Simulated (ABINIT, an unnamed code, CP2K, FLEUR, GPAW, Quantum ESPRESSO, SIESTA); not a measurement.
## Code comparison for BN (P6_3mc, 4 atoms in the cell)

Self-consistent single point.

```
BN
1.0
    2.51308     0.00000     0.00000
   -1.25654     2.17639     0.00000
    0.00000     0.00000     4.15922
B N
2 2
Direct
  0.66667   0.33333   0.99972
  0.33333   0.66667   0.49972
  0.66667   0.33333   0.62528
  0.33333   0.66667   0.12528
```

Shared settings, as the unnamed code writes them: kpoints.mp_grid.grid = 10 10 6; scf.occupations.method = fermi_dirac; scf.occupations.width = 0.05 eV. Potentials and cutoffs stand in the table.

```json
[
 {"code": "SIESTA", "model": "GGA PBEsol, numerical atomic orbitals DZP, PseudoDojo PBEsol standard norm-conserving potentials (rewritten from UPF to PSML)", "pressure (GPa)": "15.83", "largest force (eV/Å)": "0.056", "cutoff": "grid 300 Ry"},
 {"code": "unnamed code", "model": "PBEsol, PAW files made with PBE", "pressure (GPa)": "12.49", "largest force (eV/Å)": "0.024", "cutoff": "default"},
 {"code": "GPAW", "model": "PBEsol, GPAW PAW datasets PBEsol (made by gpaw-setup)", "pressure (GPa)": "–", "largest force (eV/Å)": "0.026", "cutoff": "950 eV"},
 {"code": "CP2K", "model": "PBEsol, GPW, DZVP-MOLOPT-SR-GTH basis, GTH-PBE potentials (GTH_POTENTIALS)", "pressure (GPa)": "17.88", "largest force (eV/Å)": "–", "cutoff": "grid 400 Ry"},
 {"code": "FLEUR", "model": "PBEsol, all-electron FLAPW (FLEUR), scalar-relativistic valence", "pressure (GPa)": "–", "largest force (eV/Å)": "0.028", "cutoff": "Kmax 4.5 1/bohr"},
 {"code": "ABINIT", "model": "PBEsol, PAW (JTH v2.0 PBE PAW, files made for PBE)", "pressure (GPa)": "13.63", "largest force (eV/Å)": "0.030", "cutoff": "26 Ha"},
 {"code": "Quantum ESPRESSO", "model": "PBEsol, SSSP 1.1.2 efficiency (PBE) pseudopotentials", "pressure (GPa)": "12.88", "largest force (eV/Å)": "0.023", "cutoff": "45 Ry"}
]
```

Size of the force on each atom (eV/Å): Sizes of forces hide their directions.

```json
[
 {"code": "SIESTA", "B1": "0.056", "B2": "0.056", "N3": "0.052", "N4": "0.052"},
 {"code": "unnamed code", "B1": "0.024", "B2": "0.024", "N3": "0.024", "N4": "0.024"},
 {"code": "GPAW", "B1": "0.026", "B2": "0.026", "N3": "0.017", "N4": "0.017"},
 {"code": "FLEUR", "B1": "0.028", "B2": "0.028", "N3": "0.027", "N4": "0.027"},
 {"code": "ABINIT", "B1": "0.030", "B2": "0.030", "N3": "0.030", "N4": "0.030"},
 {"code": "Quantum ESPRESSO", "B1": "0.023", "B2": "0.023", "N3": "0.023", "N4": "0.023"}
]
```

A dash marks a value that a program does not give, or that is left out as unsure.

The spread over the programs that give each value: pressure within 5.39 GPa; largest force within 0.033 eV/Å.

SIESTA and CP2K use small atom-centred bases, whose incompleteness enters pressures, forces and empty levels differently from a plane-wave cutoff. FLEUR treats all electrons, but the usual bases taken here (sphere radii, linearisation, local orbitals, empty states) were not tested for convergence, so the values are no reference for the others. The unnamed code's pressure is given at a fixed set of plane waves, as the other plane-wave codes print theirs; with its correction for the finite basis it is 13.12 GPa (the shift of 0.63 GPa shows how far the cutoff is from converged). The pressure of GPAW is left out: its cutoff lies under the one at which its stress was checked. In the pressure, SIESTA (by 2.94) and CP2K (by 5.00) lie more than 1 GPa from the median of the plane-wave programs.

This mesh misses zone-boundary points where a band edge of such crystals can lie, so no gaps are given.

The starting cell comes from a database of computed structures (which also holds hypothetical and non-ambient phases and stackings), without a prior relaxation at this level. Its lattice was rescaled by a random factor within 2.5 % of one.

Keys are those of the unnamed code.
